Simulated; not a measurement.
# Ti3Al under a change: H interstitial (started 1.74 Å from the nearest host atom), symmetric start

Take a 16-atom supercell of Ti3Al (space group P6_3/mmc, No. 194; a = 5.755 Å, c = 4.655 Å) at its relaxed geometry as the base.

The change: one H atom is added in an open site, starting 1.74 Å from the nearest host atom, atoms relaxed at fixed cell.

Level of theory: plane-wave PAW DFT at the PBE level (unnamed code 420 eV), no spin-orbit coupling, earlier PAW set. k-mesh 7×7×7 (Γ-centred); smearing 0.05 eV (Fermi–Dirac).

```yaml
pressure: 0.5 GPa (base 0.0 GPa)
largest_displacement_of_a_host_atom_from_its_site_in_the_perfect_cell: 0.02 Å
final_site_of_the_added_atom: 6 Ti at 2.07 Å (octahedral)
```

Final structure:

```
CELL_PARAMETERS angstrom
      5.75530     0.00000    -4.65460
     -2.87765     4.98424     0.00000
      5.75530     0.00000     4.65460
ATOMIC_POSITIONS crystal
  Ti 0.29077 0.66499 0.53957
  Ti 0.78915 0.66099 0.03853
  Ti 0.70923 0.83465 0.46043
  Ti 0.21085 0.83331 0.96147
  Ti 0.04717 0.17694 0.29687
  Ti 0.54515 0.17443 0.79402
  Ti 0.70932 0.34480 0.46039
  Ti 0.21078 0.34887 0.96154
  Ti 0.29068 0.17510 0.53961
  Ti 0.78922 0.17655 0.03846
  Ti 0.95283 0.83291 0.70313
  Ti 0.45485 0.83526 0.20598
  Al 0.04171 0.67164 0.29177
  Al 0.54143 0.67151 0.79183
  Al 0.95829 0.33816 0.70823
  Al 0.45857 0.33825 0.20817
  H  0.00000 0.00497 0.00000
```

The cell is small, so the values are those of an ordered compound at a high defect concentration; dilute-limit values will differ. The H atom started off the centre of the octahedral site, on a twofold axis (space group C2), and moved to the centre, which raised the symmetry to C2/m. No displacement off the axis was tried. All final runs are without spin polarisation. The defect cell is not spin-polarised.
